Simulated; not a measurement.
SiC (zinc blende, 3C), cut as [110] wire, round, 2.33 nm across, 6 periods a cell, H-ended. Cell contents Si378C378H180; atoms relaxed. Basis: localised support functions (accuracy medium) on a full density matrix. k-points: zone centre alone; occupations: fixed; spin polarisation not allowed. Scalar-relativistic, no spin-orbit coupling.

 The period along the axis is held at the bulk value.

Task: What is the computed electronic structure (gap or metallic character) (PBE, support functions at accuracy medium on the grid of 420 eV)?

Result: 
| Item | Result |
|---|---|
| electronic character | not metallic |
| gap at the zone centre of the supercell (an upper bound where the edges lie off it) | 1.76 eV |
| weight of the highest filled level on the ending | 0.02 |
| weight of the lowest empty level on the ending | 0.03 |
| change of bonding against the cut | none |
| number of neighbours within 2.271 Å (ending not counted) | 2 for 36 atoms, 3 for 132 atoms, 4 for 588 atoms |
| mean C-C distance (least to greatest) | 1.630 Å (1.630 to 1.630) |
| mean C-Si distance (least to greatest) | 1.896 Å (1.849 to 1.950) |
